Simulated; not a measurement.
Defect migration in rock-salt ZrN: La-vacancy pair (La on one host Zr site, one Zr site vacant), neutral cell. The step: the La atom itself jumps into the vacancy (La-vacancy distance between ideal sites 3.25 Å throughout); the atom moves 2.99 Å along (0.00, 0.46, 0.46) of the unit cell; the moving atom starts with neighbours 2 N at 2.39, 2 N at 2.43, 2 N at 2.49 Å and ends with 2 N at 2.39, 2 N at 2.43, 2 N at 2.49 Å. A PBE band (plane-wave PAW, a 2×2×2 k-point mesh shifted by half a step, 64 host sites, 27 SCF runs with any check of the saddle's order, static, no finite-size correction) gives a forward barrier of 2.84 eV. The saddle point's order was not checked, and it lies on a symmetry element of the cell, where a band can be held. Forms of the defect that were not tried may lie lower.

Single points at the band's start and saddle point can refine it. Rough cost of one point, in units of the band's mean SCF on the same machine:

```
Level                                                          Cost of one point
-------------------------------------------------------------  -----------------
PBE, a 3×3×3 k-point mesh shifted by half a step                         about 3
r2SCAN at 500 eV, a 2×2×2 k-point mesh shifted by half a step            under 2
```

Which of these move the barrier by more than 0.1 eV, and how far does each move it?

PBE, a 3×3×3 k-point mesh shifted by half a step: +0.14 eV; r2SCAN at 500 eV, a 2×2×2 k-point mesh shifted by half a step: -0.02 eV. Each functional is compared with PBE at the same k-points.

The program is a quantum-chemistry and plane-wave code.
